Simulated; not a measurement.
**What tensor shear ε_xy = +2.00 % does to SiC**

Start from SiC in the zinc blende structure (space group F-43m, No. 216; a = 4.380 Å). Axes: x, y, z lie along the cube axes.

Perturbation: tensor shear ε_xy = +2.00 % (engineering shear γ = 0.0400); the atoms relax in the strained cell.

Method: Kohn–Sham DFT with the PBE functional, run with PAW and 420 eV plane waves, spin-orbit coupling left out. Settings: 13×13×13 k-points, 0.05 eV Fermi–Dirac smearing.

| quantity | base | changed | shift |
|---|---|---|---|
| space group | F-43m (No. 216) | Imm2 (No. 44) | – |
| shortest interatomic distance | 1.896 Å | 1.881 Å | -0.0156 Å |
| energy relative to the base (free energy F) | 0 meV/atom | +13 meV/atom | +13 meV/atom |
| band gap | 1.37 eV | 1.10 eV | -0.27 eV |
| gap character | – | indirect, Γ → X | – |
| smallest direct gap | 4.53 eV | 4.10 eV | -0.43 eV |
| valence-band top at Γ (three highest levels, from the VBM) | 0.00, 0.00, 0.00 eV | 0.00, -0.21, -0.38 eV | – |
| valley order (the lowest conduction-band minima on the path, energy above the VBM, named in the base's zone) | X along ⟨100⟩ 1.37 eV | X along [001] 1.10 eV; X along [010] 1.17 eV | – |
| stress (xx, yy, zz, yz, xz, xy; compression positive) | – | (0.34, 0.34, -0.02, 0.00, 0.00, -9.59) GPa | – |

Final structure:

```
SiC
1.0
    0.04380     2.18988     2.18988
    2.18988     0.04380     2.18988
    2.23368     2.23368     0.00000
Si C
1 1
Direct
  0.00186   0.00186   0.99814
  0.24814   0.24814   0.25186
```

Whether these cells are dynamically stable was not tested. k-point labels follow each cell's own Brillouin zone.
